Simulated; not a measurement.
Related cells compared by their band gap.

Cell A: C (C2/c), 8 atoms in the cell; this is a structure built by hand that this text hasn't matched to a measured one, k-point mesh 12×12×12 on the run's own vectors.
```yaml
crystal:
  lattice:
    - [2.72810, 0.00000, -3.58986]
    - [4.63076, 0.00000, -0.51920]
    - [2.31538, -5.46245, -0.25960]
  atoms:
    - { symbol: C, position: [0.44800, 0.73639, 0.09010] }
    - { symbol: C, position: [0.55200, 0.26361, 0.90990] }
    - { symbol: C, position: [0.05200, 0.17351, 0.09010] }
    - { symbol: C, position: [0.94800, 0.82649, 0.90990] }
    - { symbol: C, position: [0.87650, 0.56463, 0.13666] }
    - { symbol: C, position: [0.12350, 0.43537, 0.86334] }
    - { symbol: C, position: [0.62350, 0.29872, 0.13666] }
    - { symbol: C, position: [0.37650, 0.70128, 0.86334] }
```

Cell B: C (Ibam), 6 atoms in the cell; this is a structure built by hand that this text hasn't matched to a measured one, k-point mesh 16×16×16 on the run's own vectors.
```xyz
6
Lattice="0.0000 -2.6638 0.0000 -3.6291 -1.3319 0.0533 -0.6805 -1.3319 -3.5651" Properties=species:S:1:pos:R:3 pbc="T T T"
C     -1.4216    -1.7970    -1.1584
C     -2.8880    -3.5305    -2.3534
C     -0.7332    -0.4651    -0.5975
C     -3.5764    -4.8624    -2.9143
C     -1.4176    -3.9957    -2.6605
C     -2.8919    -1.3319    -0.8513
```

Cell C: C (P4₃2₁2), 12 atoms in the cell; this is a structure built by hand that this text hasn't matched to a measured one, k-point mesh 10×10×8 on the run's own vectors.
```yaml
crystal:
  lattice:
    - [3.80226, 0.00000, 0.00000]
    - [0.00000, 3.80226, 0.00000]
    - [0.00000, 0.00000, 4.68122]
  atoms:
    - { symbol: C, position: [0.92430, 0.07570, 0.25000] }
    - { symbol: C, position: [0.42430, 0.42430, 0.00000] }
    - { symbol: C, position: [0.07570, 0.92430, 0.75000] }
    - { symbol: C, position: [0.57570, 0.57570, 0.50000] }
    - { symbol: C, position: [0.37913, 0.83329, 0.96641] }
    - { symbol: C, position: [0.66671, 0.87913, 0.71641] }
    - { symbol: C, position: [0.62087, 0.16671, 0.46641] }
    - { symbol: C, position: [0.33329, 0.12087, 0.21641] }
    - { symbol: C, position: [0.87913, 0.66671, 0.28359] }
    - { symbol: C, position: [0.16671, 0.62087, 0.53359] }
    - { symbol: C, position: [0.12087, 0.33329, 0.78359] }
    - { symbol: C, position: [0.83329, 0.37913, 0.03359] }
```

Cell D: C (Pm-3n), 46 atoms in the cell; this is a structure built by hand that this text hasn't matched to a measured one, k-point mesh 5×5×5 on the run's own vectors.
```
C
1.0
    6.69730     0.00000     0.00000
    0.00000     6.69730     0.00000
    0.00000     0.00000     6.69730
C
46
Direct
  0.25000   0.00000   0.50000
  0.75000   0.00000   0.50000
  0.50000   0.25000   0.00000
  0.50000   0.75000   0.00000
  0.00000   0.50000   0.25000
  0.00000   0.50000   0.75000
  0.18449   0.18449   0.18449
  0.81551   0.81551   0.18449
  0.81551   0.18449   0.81551
  0.18449   0.81551   0.81551
  0.68449   0.68449   0.31551
  0.31551   0.31551   0.31551
  0.68449   0.31551   0.68449
  0.31551   0.68449   0.68449
  0.81551   0.81551   0.81551
  0.18449   0.18449   0.81551
  0.18449   0.81551   0.18449
  0.81551   0.18449   0.18449
  0.31551   0.31551   0.68449
  0.68449   0.68449   0.68449
  0.31551   0.68449   0.31551
  0.68449   0.31551   0.31551
  0.00000   0.30557   0.11877
  0.00000   0.69443   0.11877
  0.00000   0.30557   0.88123
  0.00000   0.69443   0.88123
  0.11877   0.00000   0.30557
  0.11877   0.00000   0.69443
  0.88123   0.00000   0.30557
  0.88123   0.00000   0.69443
  0.30557   0.11877   0.00000
  0.69443   0.11877   0.00000
  0.30557   0.88123   0.00000
  0.69443   0.88123   0.00000
  0.80557   0.50000   0.38123
  0.19443   0.50000   0.38123
  0.80557   0.50000   0.61877
  0.19443   0.50000   0.61877
  0.50000   0.61877   0.19443
  0.50000   0.61877   0.80557
  0.50000   0.38123   0.19443
  0.50000   0.38123   0.80557
  0.61877   0.80557   0.50000
  0.61877   0.19443   0.50000
  0.38123   0.80557   0.50000
  0.38123   0.19443   0.50000
```

All numbers come from an electronic-structure code, plane waves with PAW, its PAW set soft_1, cutoff 420 eV, 500 eV for r2SCAN. The structures are at rest with PBE; other levels are single points on them. Neutral cells; Fermi-Dirac smearing of at most 0.05 eV in the solids, energies taken to zero width. The lattices are those relaxed with PBE, so at other levels the solids can be strained, which adds to the spread. Larger cells are relaxed from a start prepared with the learned potential CHGNet, on a coarser mesh till forces fall under 0.03 eV/Å, which some starts already meet. Cells are local rest points, mostly with their start's symmetry. A dispersion term ran beside these levels; it doesn't touch the electrons. Gaps are highest filled to lowest empty Kohn-Sham level on the run's k-point mesh, states of defects and surfaces included; edges off the mesh make the true gap smaller, and under 0.08 eV counts as none; a gap is called direct where the least direct separation is within 0.02 eV of it.

Q: What does PBE give for the band gap of each cell (eV)?

A: 
| system | PBE |
|---|---|
| A | 0.49 (indirect) |
| B | 2.87 (direct) |
| C | 4.97 (indirect) |
| D | 3.91 |

With PBE the value is lowest for A and highest for C.

Q: And at the other levels?

A: 
```tsv
cell	r2SCAN
A	0.62 (indirect)
B	3.13 (direct)
C	5.36 (indirect)
D	4.12
```

With r2SCAN the value is lowest for A and highest for C.
